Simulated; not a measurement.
Structure of amorphous In11Ga11Zn11O47 on bcc Mo (110) (periodic cell): The frame is taken from a snapshot of dynamics held at 1035 K (mean kinetic temperature of the stretch 1104 K), run with the CHGNet potential and a short-range wall. O atoms were pushed apart under 1.9 Å during the dynamics, to hinder bonds among them. The film was packed at a set density and make-up, and crystal atoms are held in the hot stages. The stretch lasted under a few ps.

```yaml
crystal:
  lattice:
    - [9.48245, 0.00000, 0.00000]
    - [0.00000, 8.94014, 0.00000]
    - [0.00000, 0.00000, 21.06584]
  atoms:
    - { symbol: Mo, position: [0.02785, 0.99295, 0.01430] }
    - { symbol: Mo, position: [0.14398, 0.22309, 0.01860] }
    - { symbol: Mo, position: [0.99962, 0.51622, 0.01287] }
    - { symbol: Mo, position: [0.15094, 0.76113, 0.01298] }
    - { symbol: Mo, position: [0.36014, 0.00578, 0.01170] }
    - { symbol: Mo, position: [0.50006, 0.27623, 0.02773] }
    - { symbol: Mo, position: [0.32714, 0.46943, 0.01412] }
    - { symbol: Mo, position: [0.48589, 0.76960, 0.01993] }
    - { symbol: Mo, position: [0.68775, 0.02984, 0.02432] }
    - { symbol: Mo, position: [0.82499, 0.24382, 0.00881] }
    - { symbol: Mo, position: [0.67567, 0.47196, 0.01305] }
    - { symbol: Mo, position: [0.82345, 0.74518, 0.01477] }
    - { symbol: Mo, position: [0.16667, 0.00000, 0.12034] }
    - { symbol: Mo, position: [0.00000, 0.25000, 0.12034] }
    - { symbol: Mo, position: [0.16667, 0.50000, 0.12034] }
    - { symbol: Mo, position: [0.00000, 0.75000, 0.12034] }
    - { symbol: Mo, position: [0.50000, 0.00000, 0.12034] }
    - { symbol: Mo, position: [0.33333, 0.25000, 0.12034] }
    - { symbol: Mo, position: [0.50000, 0.50000, 0.12034] }
    - { symbol: Mo, position: [0.33333, 0.75000, 0.12034] }
    - { symbol: Mo, position: [0.83333, 0.00000, 0.12034] }
    - { symbol: Mo, position: [0.66666, 0.25000, 0.12034] }
    - { symbol: Mo, position: [0.83333, 0.50000, 0.12034] }
    - { symbol: Mo, position: [0.66666, 0.75000, 0.12034] }
    - { symbol: Mo, position: [0.00000, 0.00000, 0.22644] }
    - { symbol: Mo, position: [0.16667, 0.25000, 0.22644] }
    - { symbol: Mo, position: [0.00000, 0.50000, 0.22644] }
    - { symbol: Mo, position: [0.16667, 0.75000, 0.22644] }
    - { symbol: Mo, position: [0.33333, 0.00000, 0.22644] }
    - { symbol: Mo, position: [0.50000, 0.25000, 0.22644] }
    - { symbol: Mo, position: [0.33333, 0.50000, 0.22644] }
    - { symbol: Mo, position: [0.50000, 0.75000, 0.22644] }
    - { symbol: Mo, position: [0.66666, 0.00000, 0.22644] }
    - { symbol: Mo, position: [0.83333, 0.25000, 0.22644] }
    - { symbol: Mo, position: [0.66666, 0.50000, 0.22644] }
    - { symbol: Mo, position: [0.83333, 0.75000, 0.22644] }
    - { symbol: Mo, position: [0.15312, 0.99875, 0.33765] }
    - { symbol: Mo, position: [0.00167, 0.25710, 0.32483] }
    - { symbol: Mo, position: [0.17238, 0.50426, 0.33541] }
    - { symbol: Mo, position: [0.99839, 0.77201, 0.32587] }
    - { symbol: Mo, position: [0.49133, 0.00867, 0.32479] }
    - { symbol: Mo, position: [0.33847, 0.21450, 0.33792] }
    - { symbol: Mo, position: [0.49023, 0.53515, 0.35184] }
    - { symbol: Mo, position: [0.32464, 0.73818, 0.33532] }
    - { symbol: Mo, position: [0.81703, 0.00089, 0.32203] }
    - { symbol: Mo, position: [0.66536, 0.29832, 0.33525] }
    - { symbol: Mo, position: [0.83874, 0.49334, 0.33042] }
    - { symbol: Mo, position: [0.66711, 0.72893, 0.32182] }
    - { symbol: In, position: [0.99816, 0.94872, 0.44378] }
    - { symbol: In, position: [0.08566, 0.63936, 0.74597] }
    - { symbol: In, position: [0.86924, 0.33501, 0.48579] }
    - { symbol: In, position: [0.92004, 0.31045, 0.66326] }
    - { symbol: In, position: [0.38762, 0.22036, 0.86477] }
    - { symbol: In, position: [0.77161, 0.02233, 0.57061] }
    - { symbol: In, position: [0.52034, 0.34909, 0.49856] }
    - { symbol: In, position: [0.97175, 0.98878, 0.71821] }
    - { symbol: In, position: [0.17062, 0.58416, 0.45842] }
    - { symbol: In, position: [0.63866, 0.22360, 0.74354] }
    - { symbol: In, position: [0.79051, 0.65967, 0.85469] }
    - { symbol: Ga, position: [0.20271, 0.61399, 0.86861] }
    - { symbol: Ga, position: [0.92328, 0.67629, 0.58947] }
    - { symbol: Ga, position: [0.82669, 0.02030, 0.87608] }
    - { symbol: Ga, position: [0.48224, 0.09042, 0.61187] }
    - { symbol: Ga, position: [0.25267, 0.28830, 0.72610] }
    - { symbol: Ga, position: [0.14273, 0.21695, 0.55828] }
    - { symbol: Ga, position: [0.99037, 0.30323, 0.85231] }
    - { symbol: Ga, position: [0.17576, 0.88800, 0.58802] }
    - { symbol: Ga, position: [0.67269, 0.32786, 0.87084] }
    - { symbol: Ga, position: [0.70890, 0.82208, 0.69785] }
    - { symbol: Ga, position: [0.31544, 0.01256, 0.44582] }
    - { symbol: Zn, position: [0.49114, 0.90027, 0.84223] }
    - { symbol: Zn, position: [0.16844, 0.97143, 0.89489] }
    - { symbol: Zn, position: [0.27019, 0.50682, 0.60030] }
    - { symbol: Zn, position: [0.61790, 0.04383, 0.43779] }
    - { symbol: Zn, position: [0.33839, 0.97148, 0.72049] }
    - { symbol: Zn, position: [0.67205, 0.50652, 0.60948] }
    - { symbol: Zn, position: [0.46858, 0.72750, 0.63974] }
    - { symbol: Zn, position: [0.44539, 0.72610, 0.48513] }
    - { symbol: Zn, position: [0.45784, 0.57949, 0.78125] }
    - { symbol: Zn, position: [0.49899, 0.59140, 0.92154] }
    - { symbol: Zn, position: [0.78753, 0.69254, 0.47382] }
    - { symbol: O, position: [0.21806, 0.69398, 0.56321] }
    - { symbol: O, position: [0.02870, 0.53268, 0.64976] }
    - { symbol: O, position: [0.01515, 0.08299, 0.84582] }
    - { symbol: O, position: [0.11713, 0.40062, 0.50914] }
    - { symbol: O, position: [0.78744, 0.53214, 0.53487] }
    - { symbol: O, position: [0.15265, 0.02394, 0.51678] }
    - { symbol: O, position: [0.84982, 0.81685, 0.77089] }
    - { symbol: O, position: [0.52120, 0.77641, 0.72752] }
    - { symbol: O, position: [0.31717, 0.02515, 0.82124] }
    - { symbol: O, position: [0.55667, 0.69810, 0.84731] }
    - { symbol: O, position: [0.32085, 0.23390, 0.43835] }
    - { symbol: O, position: [0.67388, 0.26794, 0.43566] }
    - { symbol: O, position: [0.12208, 0.18559, 0.67126] }
    - { symbol: O, position: [0.62172, 0.69909, 0.42162] }
    - { symbol: O, position: [0.32659, 0.24056, 0.58066] }
    - { symbol: O, position: [0.82029, 0.11442, 0.68628] }
    - { symbol: O, position: [0.81328, 0.33718, 0.80607] }
    - { symbol: O, position: [0.77584, 0.92657, 0.47558] }
    - { symbol: O, position: [0.83221, 0.83334, 0.92367] }
    - { symbol: O, position: [0.46618, 0.92334, 0.49133] }
    - { symbol: O, position: [0.49902, 0.54184, 0.56539] }
    - { symbol: O, position: [0.12721, 0.77063, 0.90884] }
    - { symbol: O, position: [0.71408, 0.38151, 0.68471] }
    - { symbol: O, position: [0.27494, 0.64270, 0.79077] }
    - { symbol: O, position: [0.00343, 0.56731, 0.83529] }
    - { symbol: O, position: [0.53712, 0.38803, 0.80517] }
    - { symbol: O, position: [0.31779, 0.48076, 0.91484] }
    - { symbol: O, position: [0.33861, 0.44729, 0.68953] }
    - { symbol: O, position: [0.42690, 0.16559, 0.70844] }
    - { symbol: O, position: [0.60581, 0.89054, 0.60927] }
    - { symbol: O, position: [0.72099, 0.51224, 0.91789] }
    - { symbol: O, position: [0.01044, 0.36148, 0.94369] }
    - { symbol: O, position: [0.90083, 0.51050, 0.42271] }
    - { symbol: O, position: [0.17827, 0.31347, 0.81168] }
    - { symbol: O, position: [0.53155, 0.28918, 0.93150] }
    - { symbol: O, position: [0.25767, 0.11827, 0.94461] }
    - { symbol: O, position: [0.99350, 0.88710, 0.61790] }
    - { symbol: O, position: [0.60686, 0.17510, 0.55855] }
    - { symbol: O, position: [0.77196, 0.69672, 0.64464] }
    - { symbol: O, position: [0.33280, 0.94189, 0.62630] }
    - { symbol: O, position: [0.13493, 0.84615, 0.71668] }
    - { symbol: O, position: [0.92960, 0.23028, 0.57136] }
    - { symbol: O, position: [0.97911, 0.73479, 0.50168] }
    - { symbol: O, position: [0.39897, 0.53623, 0.45819] }
    - { symbol: O, position: [0.65152, 0.03688, 0.82488] }
    - { symbol: O, position: [0.39285, 0.85810, 0.94576] }
    - { symbol: O, position: [0.79307, 0.19273, 0.91748] }
```

Method: PBE, scalar-relativistic without spin-orbit coupling (plane waves to 420 eV, PAW). Sampling: a 2×2×1 Γ-centred mesh; Fermi-Dirac width 0.1 eV; no spin polarisation.

Task: What static pressure (without the ions' kinetic part) does the frame have on this sampling and cutoff?

Result: 2.50 GPa

Task: Give the DFT forces beside those of the CHGNet potential, and the mean absolute difference of the components.

Result: 
```tsv
atom	Fx	Fy	Fz	Fx CHGNet	Fy CHGNet	Fz CHGNet
Mo1	-3.18	-0.71	1.83	-2.38	-0.65	1.01
Mo2	1.25	3.10	-1.49	0.51	1.47	0.34
Mo3	-0.16	-0.05	0.96	0.12	-0.33	1.23
Mo4	1.19	-1.85	-0.66	0.68	-1.07	-0.36
Mo5	-0.88	0.98	2.36	-0.15	0.54	3.03
Mo6	-0.05	-2.43	-2.21	-0.13	-1.65	-0.58
Mo7	-0.37	2.53	0.23	-0.96	2.13	0.46
Mo8	1.55	-2.18	1.17	1.54	-1.70	1.31
Mo9	-1.63	-3.03	-0.66	-0.40	-1.76	-0.14
Mo10	2.42	1.54	0.98	1.42	0.23	1.20
Mo11	0.48	3.50	0.60	0.50	2.01	1.00
Mo12	0.40	-0.01	0.36	-0.03	0.69	0.22
Mo13	0.41	-0.44	0.29	0.25	-0.13	0.12
Mo14	-0.43	-0.01	0.45	-0.25	0.15	-0.11
Mo15	-0.15	0.03	-0.63	-0.08	0.03	-0.30
Mo16	-0.34	0.13	0.07	-0.03	-0.06	-0.21
Mo17	0.18	0.33	0.45	0.04	0.07	0.37
Mo18	-0.79	-0.34	1.09	-0.59	-0.12	0.65
Mo19	0.09	0.83	1.00	-0.03	0.58	0.20
Mo20	-0.15	0.04	-0.49	-0.32	-0.26	-0.16
Mo21	0.77	0.17	-0.20	0.50	-0.16	0.01
Mo22	0.34	0.39	1.92	0.59	0.18	0.99
Mo23	0.27	-0.23	-0.53	0.07	0.00	-0.26
Mo24	0.16	-0.16	-0.15	0.06	-0.18	-0.32
Mo25	-0.02	0.34	-0.48	0.17	0.15	0.00
Mo26	0.26	-0.03	0.38	0.20	0.10	0.32
Mo27	0.18	0.17	-0.22	0.34	0.10	0.12
Mo28	0.10	-0.07	0.50	0.10	-0.05	0.20
Mo29	-0.36	-0.13	-0.28	-0.33	-0.19	0.03
Mo30	-0.01	0.71	0.26	0.00	0.35	0.23
Mo31	-0.13	-0.34	0.92	0.11	-0.19	0.70
Mo32	-0.33	-0.74	-0.20	-0.36	-0.18	0.06
Mo33	-0.27	0.13	-0.27	-0.24	0.23	-0.16
Mo34	-0.03	0.59	-0.27	-0.10	0.10	-0.01
Mo35	-0.57	-0.12	-0.93	-0.53	-0.13	-0.10
Mo36	0.37	-0.46	-1.20	0.27	-0.20	-0.47
Mo37	0.66	0.05	-1.36	0.37	0.27	-0.68
Mo38	0.03	-0.77	0.70	0.24	-0.50	0.36
Mo39	-0.23	-0.62	-2.62	-0.24	-0.47	-1.52
Mo40	0.09	-1.72	0.27	0.01	-0.82	0.25
Mo41	0.26	-1.15	-0.15	0.75	-0.95	0.28
Mo42	-0.57	2.50	1.78	-0.72	2.08	1.20
Mo43	-0.29	-0.86	0.82	-0.08	-0.35	0.57
Mo44	-0.50	1.14	-0.50	-0.17	0.95	-0.31
Mo45	0.50	0.50	1.15	0.36	0.51	0.67
Mo46	-0.56	-2.04	0.00	-0.80	-1.58	0.10
Mo47	1.07	1.15	1.61	0.93	0.79	0.66
Mo48	-0.03	1.92	2.78	-0.47	0.68	1.50
In49	-0.72	-0.30	0.71	-0.67	-0.39	-0.17
In50	-1.44	-0.87	-2.03	-1.32	-0.73	-1.70
In51	1.14	0.95	-0.10	1.11	0.70	-0.34
In52	0.89	2.68	0.37	0.99	2.24	0.82
In53	-2.09	1.18	-0.90	-1.98	0.86	-1.35
In54	1.81	-0.65	0.14	1.45	-0.57	0.21
In55	-2.88	0.69	0.70	-2.62	0.55	0.58
In56	2.62	-1.17	0.79	2.19	-0.88	0.84
In57	-1.03	1.08	1.14	-0.84	1.05	0.76
In58	-0.10	-0.56	0.16	0.09	-0.58	0.32
In59	1.50	1.70	-2.12	1.12	1.59	-2.02
Ga60	-0.98	-1.41	0.41	-0.86	-1.41	0.30
Ga61	1.82	-0.17	0.23	1.48	0.00	0.10
Ga62	0.18	-1.66	-1.77	0.20	-1.69	-1.17
Ga63	-3.44	-0.26	0.24	-2.96	-0.34	0.49
Ga64	-0.13	0.25	-0.66	-0.01	0.42	-0.65
Ga65	0.27	0.90	-0.57	0.33	0.92	-0.19
Ga66	0.75	0.43	-0.74	0.66	0.18	-1.28
Ga67	-1.23	-0.92	-0.79	-1.22	-1.07	-0.60
Ga68	0.95	0.85	-0.09	1.06	0.81	-0.67
Ga69	-1.55	1.24	2.93	-1.42	0.88	2.47
Ga70	-0.33	0.66	-0.08	0.05	0.89	-0.53
Zn71	-0.16	0.15	-0.33	-0.01	0.18	-0.36
Zn72	-0.33	-0.07	-2.22	-0.66	0.03	-1.75
Zn73	0.55	-1.01	1.05	0.50	-1.05	1.08
Zn74	0.41	-0.89	-0.36	0.22	-0.39	-0.27
Zn75	-1.13	-1.39	1.04	-1.04	-1.20	1.00
Zn76	-0.43	-0.39	1.37	-0.26	-0.36	1.22
Zn77	-0.58	-0.06	-1.16	-0.55	0.09	-0.92
Zn78	0.95	-1.22	0.46	0.54	-1.00	0.44
Zn79	0.73	-0.30	-1.66	0.94	-0.29	-1.69
Zn80	0.15	-0.05	0.28	0.18	-0.08	0.39
Zn81	-0.25	0.00	-1.22	0.14	0.16	-1.07
O82	0.79	-0.16	-0.79	0.86	-0.21	-0.64
O83	-0.27	0.05	0.36	-0.38	0.15	0.03
O84	-1.83	-0.46	0.29	-1.68	-0.07	0.18
O85	-0.96	-1.47	1.21	-0.91	-1.62	1.00
O86	0.50	-0.84	1.18	0.47	-0.77	1.11
O87	0.22	-0.03	-0.13	0.10	0.11	0.29
O88	-1.07	-0.24	-0.65	-0.87	-0.17	-0.78
O89	0.08	0.13	-0.66	0.11	0.30	-0.59
O90	0.95	-1.17	0.04	1.06	-1.18	-0.07
O91	0.77	0.13	0.44	0.88	0.38	0.44
O92	1.27	-0.61	-1.02	1.18	-1.08	-0.57
O93	0.26	0.09	0.22	0.34	-0.19	0.02
O94	-0.88	0.26	0.95	-0.90	0.25	0.65
O95	-0.37	-0.78	-2.23	-0.54	-0.67	-1.30
O96	1.42	0.34	-0.31	1.47	0.26	-0.57
O97	-2.70	-1.10	0.05	-2.24	-0.71	-0.21
O98	1.01	-0.39	0.75	0.83	-0.55	0.79
O99	0.30	1.35	0.80	-0.02	1.13	0.74
O100	-0.45	0.98	-0.32	-0.39	0.28	-0.64
O101	-0.56	2.37	-0.19	-0.25	2.07	-0.24
O102	-0.61	0.92	1.30	-0.36	0.74	1.40
O103	-0.09	0.21	1.71	-0.16	0.31	1.63
O104	0.20	1.41	-1.65	0.01	1.20	-1.53
O105	0.11	0.47	0.81	-0.39	0.50	0.75
O106	0.07	-0.64	-0.05	0.17	-0.44	0.12
O107	-0.52	-1.47	0.99	-0.51	-1.16	0.95
O108	-0.63	-0.01	-0.05	-0.42	-0.13	-0.29
O109	-0.44	1.48	-0.26	-0.56	1.54	-0.26
O110	1.32	-0.74	-0.39	0.94	-0.91	-0.42
O111	0.07	2.00	1.29	-0.09	1.79	1.02
O112	-0.70	-1.68	0.45	-0.57	-1.26	0.48
O113	0.45	-0.71	0.21	0.38	0.13	-1.29
O114	-0.13	0.06	-2.39	-0.20	0.08	-1.02
O115	0.74	0.07	-0.48	0.79	0.12	-0.39
O116	-0.34	-0.62	-0.50	-0.33	-0.38	-0.68
O117	0.08	1.72	-0.80	0.08	1.98	-1.50
O118	-2.00	0.01	-0.80	-1.89	-0.06	-1.00
O119	0.72	0.99	-0.36	0.67	0.62	-0.27
O120	1.15	-2.80	-1.78	1.27	-2.44	-1.57
O121	2.13	0.03	1.11	2.18	0.31	0.89
O122	1.72	1.16	0.49	1.77	0.82	0.72
O123	0.03	-1.50	-1.14	0.12	-1.31	-0.85
O124	0.67	0.10	0.34	0.61	0.10	0.38
O125	0.33	-1.30	-2.04	-0.41	-1.24	-2.09
O126	0.31	0.80	0.12	0.24	0.83	0.05
O127	0.33	-0.32	-1.52	0.31	-0.35	-3.25
O128	-0.32	0.23	0.73	-0.30	0.71	0.37
```
(forces in eV/Å)
Mean absolute difference 0.266 eV/Å against an r.m.s. DFT component of 1.06 eV/Å.
